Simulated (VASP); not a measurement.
**GaAs: stress against strain**

GaAs (zinc blende, F-43m, 22.018 Å³/atom and stress up to 0.20 GPa in the relaxed cell, cube axes along x, y and z) under a strain ε along a cube axis (axis z), the other axes held. LDA in VASP (plane waves, PAW), 480 eV, 10×10×10 Γ-centred mesh, Gaussian smearing 0.05 eV; ions are relaxed, or left where forces stay under 0.02 eV/Å, within the symmetry of each cell. Stress is positive for a compressed cell.

Here s stands for strain and y for stress zz.

| strain (%) | stress zz (GPa) |
|---|---|
| -3.00 | ? |
| -1.50 | 1.99 |
| -1.00 | 1.39 |
| -0.50 | 0.79 |
| 0.00 | 0.20 |
| 0.50 | -0.39 |
| 1.00 | -0.97 |
| 1.50 | -1.54 |

### Question
Using a straight line, estimate the missing y at s = -3.00 from the other rows, showing the fit.

### Answer
Means: s 0, y 0.210. About the means, the sum of products is -8.2450 and the sum of squares of s is 7.0000; the slope is their ratio. Least squares gives y = 0.210 - 1.1779·s. Residuals (row less fit): 0.013, 0.002, -0.009, -0.010, -0.011, -0.002, 0.017; standard error 0.012 (degrees of freedom: 5). The slope gives the elastic constant C11 = 117.8 ± 0.5 GPa (± standard error of the fit, which holds the terms cut off). At the withheld row, y = 0.210 - 1.1779 × (-3.0) = 3.744 GPa. The calculation gives 3.85 GPa, 0.106 GPa above the prediction (2.0 % of the range of y in the table). The row lies outside the fitted rows, so this is an extrapolation. From the scatter of the fitted rows alone, a prediction at this place has a standard error of 0.019 GPa, so the miss is 5.6 times that.

A polynomial of degree 2 through the 12 other runs of the series gives 3.85 there, so most of the miss is curvature that the fit leaves out. Rows are the converged runs of the series near zero and its far end, less any whose ions stayed unrelaxed beside relaxed ones; series whose fitted rows scatter by over a few per cent of the range, as at a crossing or softening among them, aren't shown in this form. Most that stay on the fit to the last digits aren't either.
